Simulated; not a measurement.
Response to strain in Re

Base system: Re in the hcp (Mg type) structure (space group P6_3/mmc, No. 194; a = 2.7764 Å, c = 4.4809 Å; relaxed with 0.1 eV smearing). Axes: x lies along a and z along c of the hexagonal cell.

Strains are applied to the cell and any free atomic positions relax.

Calculations: Kohn–Sham DFT with the PBE functional, run with PAW and 420 eV plane waves, no spin-orbit coupling.

Notes on the quantities. energy relative to the base: free energy F.

```csv
uniaxial strain ε_xx (%),energy relative to the base (meV/atom)
0,0.0
0.5,0.7
1,?
1.5,6.0
2,10.4
2.5,16.0
3,22.7
```

Fit ΔE = Aε² + Bε³ (ε in %) to the rows shown and predict the withheld row.

Least squares on the printed values gives A = 2.78 and B = -0.085 meV/atom (largest residual 0.0 meV/atom); this predicts 2.7 meV/atom, and the run gives 2.7 meV/atom, in agreement.

Stability against distortions was not tested. The final runs are not spin-polarised.
